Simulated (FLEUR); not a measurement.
## A series of runs on Pr3InO (Pm-3m, 5 atoms in the cell)

```xyz
5
Lattice="4.9822 0.0000 0.0000 0.0000 4.9822 0.0000 0.0000 0.0000 4.9822" Properties=species:S:1:pos:R:3 pbc="T T T"
Pr     0.0000     2.4911     2.4911
Pr     2.4911     0.0000     2.4911
Pr     2.4911     2.4911     0.0000
In     0.0000     0.0000     0.0000
O      2.4911     2.4911     2.4911
```
Moments meant for the start (each program seeds them in its own way; μB, in the order of the atoms Pr Pr Pr In O): 2.0 2.0 2.0 0.0 0.0.

Base run A: LDA (Perdew-Zunger), all-electron FLAPW (FLEUR), scalar-relativistic valence, self-consistent single point.

Its settings: Kmax = 3.8 1/bohr; GmaxXC = 15.2 1/bohr; xcFunctional = pz; jspins = 2; l_soc = F; mode = gauss; fermiSmearingEnergy = 0.00734986 Htr; mesh (inpgen div1-3) = 2 2 2; inpgen gamma flag = true; Gmax = 15.2 1/bohr; numbands = 0; maxIterBroyd = 99; imix = Anderson; alpha = 0.05; precondParam = 0; minDistance = 1e-05 me/bohr^3; ctail = T; kcrel = 0; coretail_lmax = 0; theta = 0.

The starting cell comes from a database of published, mostly measured structures (it also holds non-ambient and calculated ones), without a prior relaxation at this level. The magnetic order is the one reached from the typed start; others were not searched systematically. With U or open f shells several self-consistent states can exist. The f electrons are in the valence without U or exact exchange, which can misplace them near the Fermi level. Spin-orbit terms, which matter for f shells, are left out. Values depend on the basis (sphere radii, cutoffs, local orbitals), which need not be converged. The 2 × 2 × 2 k-mesh is coarse for a metal, so the shifts with smearing hold for this mesh only and can change on a denser one.

ΔE is the total energy (no entropy term) per atom less that of run A. A dash stands where there is no value to compare (another energy zero or no entropy term, no result, no spin, no clean gap, or a mesh too coarse for one). 

```tsv
run	fermiSmearingEnergy, mode	ΔE (meV/atom)	size of the net moment (μB/atom)
A	0.00734986 Htr, gauss	0.00	1.45
B	0.00183747 Htr, gauss	-47.9	1.49
C	0.00367493 Htr, gauss	-35.7	1.47
D	0.00367493 Htr, hist	–	1.45
E	0.00734986 Htr, hist	–	1.42
F	0.0001 Htr, tetra	–	1.44
```

Run E against A: The size of the net moment goes from 1.45 to 1.42 μB/atom.

Run B against A: The total energy falls by 47.9 meV/atom and the size of the net moment goes from 1.45 to 1.49 μB/atom.

Run C against A: The total energy drops by 35.7 meV/atom and the size of the net moment moves little (1.45 to 1.47 μB/atom).
